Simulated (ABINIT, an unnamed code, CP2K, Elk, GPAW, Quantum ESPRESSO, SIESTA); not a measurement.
Code comparison for a single layer of Te2Mo with vacuum (P-6m2, 3 atoms in the cell)

Self-consistent single point, at a second geometry (lattice scaled by 0.98). First geometry:

```
CELL_PARAMETERS angstrom
      3.51715     0.00000     0.00000
     -1.75858     3.04594     0.00000
      0.00000     0.00000    17.31202
ATOMIC_POSITIONS crystal
  Te 0.33333 0.66667 0.89786
  Te 0.33333 0.66667 0.10214
  Mo 0.00000 0.00000 0.00000
```

Shared settings, as the unnamed code writes them: kpoints.mp_grid.grid = 6 6 1; scf.occupations.method = fixed. Potentials and cutoffs stand in the table.

```csv
code,model,ΔF from the first geometry (meV/atom),pressure (GPa),largest force (eV/Å),gap on the mesh (eV),cutoff
GPAW,"LDA (Perdew-Wang 92), GPAW PAW datasets LDA (gpaw-data 1.0.1)",12.3,1.95,0.983,1.190,550 eV
ABINIT,"LDA (PW92), norm-conserving pseudopotentials (PseudoDojo nc-sr-04 LDA standard)",20.6,2.38,1.126,1.203,41 Ha
unnamed code,"LDA (PW92), PAW files made with PBE",20.7,2.38,1.126,1.204,30.9 Ry
Quantum ESPRESSO,"LDA (PW92), PseudoDojo standard norm-conserving (LDA) pseudopotentials",20.6,2.39,1.125,1.203,85 Ry
SIESTA,"LDA PW92, numerical atomic orbitals DZP, PseudoDojo LDA standard norm-conserving potentials (rewritten from UPF to PSML)",38.5,3.39,1.677,1.171,grid 300 Ry
Elk,"LDA (PW92), all-electron FP-LAPW, Elk's shipped species files, default APW+lo basis",–,–,–,1.208,rgkmax 7
CP2K,"LDA (Pade form), GPW, DZVP-MOLOPT-SR-GTH basis, GTH-PADE potentials (GTH_POTENTIALS)",43.7,3.53,1.405,1.217,grid 500 Ry
```

A dash marks a value that a program does not give, or that is left out as unsure.

Gaps are read on the mesh. Pressures are averaged over the whole cell, vacuum included, so they depend on the cell's height and are not those of a bulk crystal.

On the unnamed code's run: spin-orbit coupling is off.

The spread over the programs that give each value: ΔF from the first geometry within 31.4 meV/atom; pressure within 1.58 GPa; largest force within 0.694 eV/Å; gap on the mesh within 0.046 eV.

SIESTA and CP2K use small atom-centred bases, whose incompleteness enters pressures, forces and empty levels differently from a plane-wave cutoff. Elk treats all electrons, but the usual bases taken here (sphere radii, linearisation, local orbitals, empty states) were not tested for convergence, so the values are no reference for the others. The unnamed code's pressure is given at a fixed set of plane waves, as the other plane-wave codes print theirs. In the pressure, SIESTA (by 1.01) and CP2K (by 1.14) lie more than 1 GPa from the median of the plane-wave programs. In the force vectors, GPAW (by 0.143), SIESTA (by 0.551) and CP2K (by 0.279) lie more than 0.08 eV/Å from the median of the plane-wave programs.

The starting cell comes from a database of computed structures (which also holds hypothetical and non-ambient phases and stackings), without a prior relaxation at this level. Its lattice was rescaled by a random factor within 2.5 % of one. For this run, on top of that: lattice scaled by 0.98.

Keys are those of the unnamed code.
